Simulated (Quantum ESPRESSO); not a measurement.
## Short convergence ladders for a (110) slab of SiRu (cut from a parent of space group no. 221; 6 atoms in the cell)

```yaml
crystal:
  lattice:
    - [2.90154, 0.00000, 0.00000]
    - [0.00000, 4.10340, 0.00000]
    - [0.00000, 0.00000, 18.10339]
  atoms:
    - { symbol: Si, position: [0.50000, 0.25000, 0.38667] }
    - { symbol: Ru, position: [0.00000, 0.75000, 0.38667] }
    - { symbol: Si, position: [0.50000, 0.75000, 0.50000] }
    - { symbol: Ru, position: [0.00000, 0.25000, 0.50000] }
    - { symbol: Si, position: [0.50000, 0.25000, 0.61333] }
    - { symbol: Ru, position: [0.00000, 0.75000, 0.61333] }
```

Base method: LDA (PZ), GBRV 1.5 ultrasoft (LDA) pseudopotentials (plane waves; Quantum ESPRESSO 7.5).

Base settings: ecutwfc = 40 Ry; ecutrho = 320 Ry; occupations = smearing; smearing = fd; degauss = 0.0073499 Ry; mixing_mode = local-TF; potentials = {Si: si_lda_v1.uspp.F.UPF, Ru: ru_lda_v1.2.uspp.F.UPF}; K_POINTS = automatic 5 4 1 0 0 0; conv_thr = 1e-09 Ry; mixing_beta = 0.4.

The count of work is k-points × plane waves × bands × iterations; it is no time. Core times come from one kind of shared machine, to one figure; runs under 30 s give none.

**The vacuum**

The mesh stays at the base's, so the ladder's end is converged at best in this setting alone.

Only quantities that move along the ladder and can be compared are tabulated.

| vacuum between outermost atoms (Å) | free energy less the last step's (meV/atom) | largest difference of a force vector from the last step's (eV/Å) | count of work / last | core time / last (rough) |
|---|---|---|---|---|
| 3.0 | -132.73 | 0.955 | 0.12 | – |
| 5.0 | -7.58 | 0.046 | 0.16 | 0.1 |
| 7.0 | -0.32 | 0.002 | 0.24 | 0.2 |
| 14.0 | 0.00 | 0.000 | 0.41 | 0.4 |
| 30.0 | 0.00 | 0.000 | 1.0 | 1 |

Smallest vacuum between outermost atoms (Å) that holds the free energy within 1 meV/atom of the last step, with all finer ones: 7.0, at 0.24 of the last step's count of work and about 0.2 of the last step's time; the step before is off by 7.6 meV/atom.

Smallest vacuum between outermost atoms (Å) that holds the forces within 0.02 eV/Å of the last step, with all finer ones: 7.0, at 0.24 of the last step's count of work and about 0.2 of the last step's time; the step before is off by 0.046 eV/Å.

**The k-point mesh**

Only quantities that move along the ladder and can be compared are tabulated.

```tsv
K_POINTS	free energy less the last step's (meV/atom)	largest difference of a force vector from the last step's (eV/Å)	count of work / last	core time / last (rough)
automatic 2 2 1 0 0 0	148.85	0.780	0.032	0.1
automatic 3 3 1 0 0 0	40.06	0.572	0.031	0.1
automatic 5 3 1 0 0 0	14.22	0.103	0.049	0.1
automatic 5 4 1 0 0 0	0.23	0.069	0.069	0.1
automatic 25 18 1 0 0 0	0.00	0.000	1.0	1
```

Coarsest K_POINTS that holds the free energy within 1 meV/atom of the last step, with all finer ones: automatic 5 4 1 0 0 0, at 0.069 of the last step's count of work and about 0.1 of the last step's time; the step before is off by 14 meV/atom.

Coarsest K_POINTS that holds the forces within 0.02 eV/Å: not settled: the last two steps still differ by 0.069 eV/Å, over half the tolerance, so the ladder does not show it.

**The plane-wave cutoff**

Moved along: ecutrho.

The mesh stays at the base's, so the ladder's end is converged at best in this setting alone.

Only quantities that move along the ladder and can be compared are tabulated.

| ecutwfc | free energy less the last step's (meV/atom) | largest difference of a force vector from the last step's (eV/Å) | count of work / last | core time / last (rough) |
|---|---|---|---|---|
| 20 Ry | 3733.04 | 0.590 | 0.13 | – |
| 28 Ry | 156.26 | 0.011 | 0.22 | 0.2 |
| 40 Ry | 2.51 | 0.002 | 0.35 | 0.3 |
| 48 Ry | 1.56 | 0.001 | 0.49 | 0.5 |
| 80 Ry | 0.00 | 0.000 | 1.0 | 1 |

Coarsest ecutwfc that holds the forces within 0.01 eV/Å of the last step, with all finer ones: 40 Ry, at 0.35 of the last step's count of work and about 0.3 of the last step's time; the step before is off by 0.011 eV/Å.

State of the free energy at the end of the ladder: still drifting one way, by 2.5 meV/atom over the last two steps, so the last step is no safe reference.

On the base run: the starting cell comes from a database of computed structures (which also holds hypothetical and non-ambient phases and stackings), without a prior relaxation at this level. The slab is cut from that crystal, and its faces are unrelaxed. Its lattice was rescaled by up to half a per cent. Spin polarisation is off. In the base run, forces exceed 1 eV/Å. Without a gap this mesh is coarse (it stands for a supercell whose shortest in-plane vector is 15 Å).
